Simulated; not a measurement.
A structure of a diamond-type Si/Ge (001) superlattice, four atomic layers of each element, held at the in-plane lattice constant of Si, off equilibrium:

```xyz
8
Lattice="3.8690 0.0000 0.0000 0.0000 3.8690 0.0000 0.0000 0.0000 11.4275" Properties=species:S:1:pos:R:3 pbc="T T T"
Si     0.0000     0.0000     0.0000
Si     1.9345     0.0000     1.3668
Si     1.9345     1.9345     2.7337
Si     0.0000     1.9345     4.1005
Ge     0.0000     0.0000     5.5289
Ge     1.9345     0.0000     7.0190
Ge     1.9345     1.9345     8.5090
Ge     0.0000     1.9345     9.9990
```

All values below come from PBE (plane waves to 420 eV, PAW). Scalar-relativistic, without spin–orbit coupling. Its k-point mesh 8×8×3, Fermi–Dirac width 0.01 eV.

**Question.** What forces act on the atoms (eV/Å, in the order given), and what is the pressure?

**Answer.** 
```
atom     Fx     Fy      Fz
----  -----  -----  ------
Si1   0.000  0.000  -0.011
Si2   0.000  0.000  -0.056
Si3   0.000  0.000   0.056
Si4   0.000  0.000   0.011
Ge5   0.000  0.000  -0.049
Ge6   0.000  0.000   0.042
Ge7   0.000  0.000  -0.042
Ge8   0.000  0.000   0.049
```

Pressure: 2.27 GPa.
